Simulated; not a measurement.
**Response to strain in Pd**

The parent structure is Pd in the fcc (Cu type) structure (space group Fm-3m, No. 225; a = 3.9428 Å). Axes: x, y, z lie along the cube axes.

Strains are applied to the cell and any free atomic positions relax.

Calculations: DFT with PBE, PAW potentials and a 420 eV plane-wave cutoff, no spin-orbit coupling.

Candidates:
(a) uniaxial strain ε_xx = −0.25 %
(b) strain tensor (xx, yy, zz, yz, xz, xy) = (−0.15, −1.08, −0.98, −0.58, +0.01, +0.24) %
(c) tensor shear ε_yz = −0.94 %

Notes on the quantities. energy relative to the base: free energy F.

Question: Order them by energy relative to the base, highest first.

Answer: (b) strain tensor (xx, yy, zz, yz, xz, xy) = (−0.15, −1.08, −0.98, −0.58, +0.01, +0.24) % (+4.8 meV/atom), (c) tensor shear ε_yz = −0.94 % (+1.1 meV/atom), (a) uniaxial strain ε_xx = −0.25 % (+0.1 meV/atom)

Without a gap, meshes like the base's 20×20×20 leave anisotropic stresses uncertain by several tenths of a GPa, and small strain energies with them. No phonon test of stability was made. All final runs are without spin polarisation.
